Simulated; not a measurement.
Consider the energy change from cell B to cell A (net 1 Al taken out, other atoms rearranged). Reaction: cell B → cell A + Al (fcc). A negative value means that the right-hand side lies lower.

Cell A: Al with two grain boundaries per periodic cell and one In atom at one of them, composition Al102In, 2.68 g/cm³, with a, b and their angle held at those of Al (fcc, Fm-3m); spin state with PBE: run without spin, k-point mesh 5×4×2.
```
CELL_PARAMETERS angstrom
      8.08222    -0.00002    -0.00109
     -0.00002     9.03204    -0.27410
     -0.00326    -0.73053    24.35277
ATOMIC_POSITIONS crystal
  Al 0.00199 0.99446 0.99420
  Al 0.00287 0.59346 0.07473
  Al 0.00242 0.20192 0.15378
  Al 0.00207 0.81362 0.22669
  Al 0.00274 0.42203 0.30118
  Al 0.00246 0.02954 0.37863
  Al 0.00051 0.63963 0.44472
  Al 0.00246 0.28965 0.04629
  Al 0.00227 0.90011 0.11449
  Al 0.00268 0.50858 0.18906
  Al 0.00301 0.11612 0.26513
  Al 0.00005 0.72822 0.33742
  Al 0.00355 0.33273 0.41201
  Al 0.02172 0.92087 0.49439
  Al 0.25276 0.49502 0.99409
  Al 0.25239 0.09371 0.07468
  Al 0.25264 0.70227 0.15385
  Al 0.25218 0.31295 0.22716
  Al 0.25210 0.92224 0.30187
  Al 0.25529 0.53285 0.37485
  Al 0.25449 0.14001 0.45374
  Al 0.25252 0.79003 0.04656
  Al 0.25245 0.39991 0.11456
  Al 0.25247 0.00837 0.18927
  Al 0.25265 0.61745 0.26424
  Al 0.25334 0.22433 0.33953
  Al 0.25242 0.83430 0.41366
  Al 0.25173 0.44858 0.48434
  Al 0.00309 0.59621 0.91470
  Al 0.00328 0.18547 0.83423
  Al 0.00183 0.78116 0.76195
  Al 0.00399 0.36984 0.68670
  Al 0.00989 0.95199 0.61012
  Al 0.00362 0.57314 0.54811
  Al 0.00290 0.30139 0.94095
  Al 0.00260 0.89443 0.87384
  Al 0.00304 0.48393 0.79903
  Al 0.00427 0.07479 0.72197
  Al 0.99826 0.66914 0.65242
  Al 0.25279 0.09566 0.91447
  Al 0.25278 0.68540 0.83501
  Al 0.25378 0.27898 0.75997
  Al 0.25271 0.86992 0.68409
  Al 0.25060 0.46702 0.61380
  In 0.04051 0.24141 0.54856
  Al 0.25277 0.80185 0.94127
  Al 0.25247 0.39403 0.87307
  Al 0.25262 0.98414 0.79854
  Al 0.25374 0.57738 0.72398
  Al 0.25413 0.17012 0.64516
  Al 0.26564 0.76945 0.56040
  Al 0.50263 0.99462 0.99418
  Al 0.50189 0.59343 0.07481
  Al 0.50228 0.20204 0.15368
  Al 0.50252 0.81331 0.22714
  Al 0.50193 0.42170 0.30102
  Al 0.50188 0.03113 0.37767
  Al 0.50481 0.64762 0.45062
  Al 0.50232 0.28975 0.04619
  Al 0.50257 0.90021 0.11464
  Al 0.50199 0.50836 0.18912
  Al 0.50172 0.11630 0.26461
  Al 0.50424 0.72828 0.33869
  Al 0.50188 0.33649 0.41426
  Al 0.47876 0.93892 0.49347
  Al 0.75244 0.49494 0.99451
  Al 0.75238 0.09363 0.07477
  Al 0.75220 0.70213 0.15389
  Al 0.75248 0.31368 0.22626
  Al 0.75227 0.92266 0.30278
  Al 0.74918 0.53364 0.37582
  Al 0.74992 0.14589 0.44768
  Al 0.75239 0.78974 0.04649
  Al 0.75230 0.40001 0.11420
  Al 0.75239 0.00855 0.18981
  Al 0.75204 0.61714 0.26434
  Al 0.75175 0.22747 0.33699
  Al 0.75140 0.84131 0.42012
  Al 0.75800 0.43773 0.48663
  Al 0.50196 0.59610 0.91431
  Al 0.50215 0.18541 0.83451
  Al 0.50324 0.78133 0.76121
  Al 0.50275 0.37158 0.68411
  Al 0.49216 0.96613 0.61048
  Al 0.50471 0.53730 0.54939
  Al 0.50212 0.30217 0.94091
  Al 0.50258 0.89391 0.87347
  Al 0.50209 0.48377 0.79882
  Al 0.50160 0.07578 0.72247
  Al 0.50495 0.67253 0.64954
  Al 0.45899 0.23347 0.54936
  Al 0.75230 0.09602 0.91444
  Al 0.75242 0.68486 0.83454
  Al 0.75233 0.28068 0.76242
  Al 0.75148 0.87209 0.68422
  Al 0.75876 0.44674 0.61072
  Al 0.74927 0.05463 0.54818
  Al 0.75225 0.80087 0.94108
  Al 0.75256 0.39516 0.87389
  Al 0.75277 0.98454 0.79862
  Al 0.75101 0.57460 0.72316
  Al 0.75270 0.16904 0.65152
  Al 0.73873 0.75952 0.56551
```

Cell B: Al with two grain boundaries per periodic cell and one In atom at one of them, composition Al103In, 2.69 g/cm³, with a, b and their angle held at those of Al (fcc, Fm-3m); spin state with PBE: run without spin, k-point mesh 5×4×2.
```
CELL_PARAMETERS angstrom
      8.08222     0.00000     0.00000
      0.00000     9.03276     0.24920
      0.00000     0.66419    24.52742
ATOMIC_POSITIONS crystal
  Al 0.00045 0.99454 0.99310
  Al 0.00005 0.60768 0.07206
  Al 0.99976 0.19969 0.15146
  Al 0.00042 0.79665 0.22382
  Al 0.00036 0.39094 0.29932
  Al 0.99580 0.98326 0.37115
  Al 0.99236 0.58277 0.44086
  Al 0.00028 0.31215 0.04643
  Al 0.00014 0.90747 0.11293
  Al 0.99980 0.49988 0.18695
  Al 0.00011 0.09374 0.26129
  Al 0.00052 0.68969 0.33415
  Al 0.00436 0.28439 0.41498
  Al 0.99172 0.89421 0.49075
  Al 0.25000 0.49540 0.99316
  Al 0.25000 0.10709 0.07188
  Al 0.25000 0.69915 0.15175
  Al 0.25000 0.29775 0.22374
  Al 0.25000 0.89055 0.29879
  Al 0.25000 0.48240 0.37475
  Al 0.25000 0.06415 0.43430
  Al 0.25000 0.81146 0.04642
  Al 0.25000 0.40754 0.11295
  Al 0.25000 0.99956 0.18667
  Al 0.25000 0.59279 0.26204
  Al 0.25000 0.19274 0.33330
  Al 0.25000 0.77598 0.41331
  Al 0.25000 0.44793 0.49865
  Al 0.00006 0.58869 0.91385
  Al 0.99991 0.19416 0.83597
  Al 0.00044 0.80350 0.76346
  Al 0.00075 0.40928 0.68999
  Al 0.99878 0.01347 0.61468
  Al 0.99342 0.61988 0.54620
  Al 0.00005 0.28522 0.94239
  Al 0.00010 0.89382 0.87481
  Al 0.99995 0.49978 0.80096
  Al 0.00036 0.10476 0.72610
  Al 0.00182 0.71400 0.65317
  Al 0.98979 0.32289 0.57831
  Al 0.25000 0.08865 0.91375
  Al 0.25000 0.69448 0.83576
  Al 0.25000 0.30356 0.76406
  Al 0.25000 0.91008 0.68803
  Al 0.25000 0.51548 0.61454
  In 0.25000 0.13885 0.53738
  Al 0.25000 0.78550 0.94233
  Al 0.25000 0.39413 0.87509
  Al 0.25000 0.99920 0.80020
  Al 0.25000 0.60606 0.72622
  Al 0.25000 0.21497 0.65428
  Al 0.25000 0.81677 0.57285
  Al 0.49955 0.99454 0.99310
  Al 0.49995 0.60768 0.07206
  Al 0.50024 0.19969 0.15146
  Al 0.49958 0.79665 0.22382
  Al 0.49964 0.39094 0.29932
  Al 0.50420 0.98326 0.37115
  Al 0.50764 0.58277 0.44086
  Al 0.49972 0.31215 0.04643
  Al 0.49986 0.90747 0.11293
  Al 0.50020 0.49988 0.18695
  Al 0.49989 0.09374 0.26129
  Al 0.49948 0.68969 0.33415
  Al 0.49564 0.28439 0.41498
  Al 0.50828 0.89421 0.49075
  Al 0.75000 0.49432 0.99320
  Al 0.75000 0.10788 0.07137
  Al 0.75000 0.69946 0.15166
  Al 0.75000 0.29702 0.22421
  Al 0.75000 0.88991 0.29755
  Al 0.75000 0.48241 0.37290
  Al 0.75000 0.08458 0.44062
  Al 0.75000 0.81227 0.04652
  Al 0.75000 0.40779 0.11303
  Al 0.75000 0.99979 0.18636
  Al 0.75000 0.59324 0.26161
  Al 0.75000 0.19193 0.33440
  Al 0.75000 0.78673 0.41186
  Al 0.75000 0.40151 0.49418
  Al 0.49994 0.58869 0.91385
  Al 0.50009 0.19416 0.83597
  Al 0.49956 0.80350 0.76346
  Al 0.49925 0.40928 0.68999
  Al 0.50122 0.01347 0.61468
  Al 0.50658 0.61988 0.54620
  Al 0.49995 0.28522 0.94239
  Al 0.49990 0.89382 0.87481
  Al 0.50005 0.49978 0.80096
  Al 0.49964 0.10476 0.72610
  Al 0.49818 0.71400 0.65317
  Al 0.51021 0.32289 0.57831
  Al 0.75000 0.08853 0.91399
  Al 0.75000 0.69477 0.83604
  Al 0.75000 0.30329 0.76399
  Al 0.75000 0.90777 0.68942
  Al 0.75000 0.51720 0.61711
  Al 0.75000 0.11836 0.54559
  Al 0.75000 0.78536 0.94248
  Al 0.75000 0.39398 0.87511
  Al 0.75000 0.99936 0.80082
  Al 0.75000 0.60546 0.72645
  Al 0.75000 0.21230 0.65455
  Al 0.75000 0.81952 0.57624
```

Reference: Al (fcc, Fm-3m), 4 atoms in the cell, the relaxed perfect crystal repeated, atoms not moved again, k-point mesh 5×4×39 on the run's own vectors.

Plane-wave PAW calculations with the program, its default PAW set, cutoff 420 eV, 500 eV for r2SCAN. The structures are at rest with PBE, within the held lattices; other levels are single points on them. Neutral cells; Fermi-Dirac smearing of at most 0.10 eV in the solids, energies taken to zero width. The lattices are those relaxed with PBE or held as stated, so at other levels the solids can be strained, which adds to the spread. Larger cells are relaxed from a start prepared with the learned potential CHGNet, on a coarser mesh till forces fall under 0.03 eV/Å, which some starts already meet. A dispersion term (D3(BJ), or D4 for r2SCAN) was computed beside these levels and is taken off wherever the name lacks it. The PAW files were made for PBE and serve at the other functionals too. Space groups of crystals are read within 0.01 Å. Static lattices, no vibrational contributions. The structures are the rest points that the relaxations reached, not proven lowest. The runs are scalar-relativistic, without spin-orbit coupling. Values are for these cell sizes. Cell B has symmetry Pm within 0.02 Å and got no random move, so less symmetric positions, which may lie lower, weren't tried.

Levels: PBE, PBE+D3(BJ), r2SCAN, r2SCAN+D4.

Q: Do the levels agree on the sign?

A: downhill: PBE (-0.16), PBE+D3(BJ) (-0.08); too close to call: r2SCAN (0.03), r2SCAN+D4 (0.05) (values in eV; within 0.05 eV of zero counts as too close to call). The levels shown span 0.21 eV, from PBE (-0.16) to r2SCAN+D4 (0.05).
